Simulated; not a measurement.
A bare Os wire along [0001], 10 atoms a period, stretched and compressed along its axis from its relaxed period of 4.023 Å, atoms relaxed at each length.

The numbers are results of PBE (plane waves to 420 eV, PAW), not measurements. Mesh 1×1×14. No spin polarisation, so a magnetic state wasn't tested. It repeats along c; a and b span vacuum. An idealised model, cut from the bulk lattice. Only distortions within the start's symmetry and period were free. Values not marked SOC lack spin–orbit coupling. Buckling under compression is shut out by symmetry and the short period. Energies are free energies at a Fermi–Dirac width of 0.05 eV, from the unstrained cell.

```csv
strain (%),energy (meV a period),axial force (nN)
-3.0,[?],[?]
-1.5,[?],[?]
0.0,0,-0.01
+1.5,+43,+2.28
+3.0,+170,+4.46
```

**Question.** Complete the blanks.

**Answer.** 
- -1.5, energy (meV a period): +44
- -1.5, axial force (nN): -2.33
- -3.0, energy (meV a period): +175
- -3.0, axial force (nN): -4.60
